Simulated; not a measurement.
Structures of equal composition on the (111)B surface of zinc-blende InSb (Sb plane on top): 2x2 Mg adatom at H3; 2x2 Mg adatom at T4. The slabs share one bottom face, and each structure is named by its start. These are constructed structures in small cells; real faces may alloy, dewet or reconstruct in larger ones, and not all known structures of the face are among them. Slabs of about 16 Å with all that they carry, Fermi-Dirac smearing of 0.025 eV. Bottom of the slabs: H caps. Relaxed from the named starts with such symmetry as they have, on meshes of like density; energies extrapolated to zero smearing; no spin-orbit coupling, no U. Spin-polarised runs, if any, are marked in brackets, and their order is one that fits the cell; the others ran without spin. Where a second, spin-polarised start was run, the lower counts.

Host crystal: zinc-blende InSb, a metal or without a clear band gap (PBE, scalar-relativistic without spin-orbit coupling).

Level of theory: PBE (plane waves to 420 eV, PAW).

Task: Order them by energy per 1x1 cell (lowest first) at the level PBE.

Result: 2x2 Mg adatom at H3 (0.000 eV [spin, 1.0 μB a cell], no gap over 0.04 eV on the mesh), 2x2 Mg adatom at T4 (0.022 eV [spin start, no net moment], no gap over 0.04 eV on the mesh)
